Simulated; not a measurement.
## Co on the Si site in metastable 2H silicon carbide

Computed with PBE, PAW (plane waves to 420 eV). Cell: 96 sites, 3×2×2; final energies on a 2×2×2 shifted mesh. Site at the start: the Si site. Energies of charged states are corrected for periodic images (point charge plus alignment at distant sites). Dielectric constants: PBE linear response of the host. Host gap at this level: 2.31 eV. A cell of this size leaves errors of a few tenths of an eV. Levels are measured in PBE's own, too narrow, gap. Spin–orbit coupling is left out, and no Hubbard U is applied to the open shells. Each state is the lowest found from its start.

Formation energies E_f are given with the Fermi level at the valence-band maximum. Chemical conditions: C-rich (Δμ(Si) = -0.40 eV, Δμ(Co) = -0.81 eV, bounded by CoSi (P2_13); only phases computed here count, gases as isolated molecules at 0 K); Si-rich (Δμ(Si) = 0.00 eV, Δμ(Co) = -1.40 eV, bounded by fluorite-type CoSi2; only phases computed here count, gases as isolated molecules at 0 K). Reference phases: Co: hcp Co, ferromagnetic, Si: silicon.

Charges from +1 to −2 were run; one beyond them could lie lower near a band edge.

```
charge         moment (μB)  largest move off a lattice site (Å)  image correction with alignment (eV)  E_f, C-rich (eV)  E_f, Si-rich (eV)  above the lowest spin state (eV)
------  ------------------  -----------------------------------  ------------------------------------  ----------------  -----------------  --------------------------------
+1                     0.0                                 0.03                                  0.20              3.59               4.59                              0.00
+1      not spin-polarised                                 0.03                                  0.20              3.59               4.59                              0.00
0                      1.0                                 0.08                                  0.00              4.34               5.34                              0.00
0                      1.0                                 0.08                                  0.00              4.34               5.34                              0.00
−1                     2.0                                 0.10                                  0.14              5.59               6.58                              0.00
−1†     not spin-polarised                                 0.09                                  0.14                 –                  –                              0.49
−2                     3.0                                 0.12                                  0.61              7.30               8.29                              0.00
−2                     3.0                                 0.12                                  0.61              7.30               8.29                              0.00
```

† A state of higher energy that isn't settled.

Starting moments that weren't kept: charge +1 began with 4 μB and ended with 0.0; charge 0 began with 5 μB and ended with 1.0; charge −1 began with 4 μB and ended with 2.0; charge −2 began with 1 μB and ended with 3.0.

Transition levels above the valence-band maximum: ε(+1/0) = 0.75 eV; ε(0/−1) = 1.24 eV; ε(−1/−2) = 1.71 eV. On the lower envelope of the bound states, inside the gap: (+1/0) at 0.75 eV; (0/−1) at 1.24 eV; (−1/−2) at 1.71 eV.

Flagged in the runs: a host whose relaxation on this sampling wasn't shown to rest.
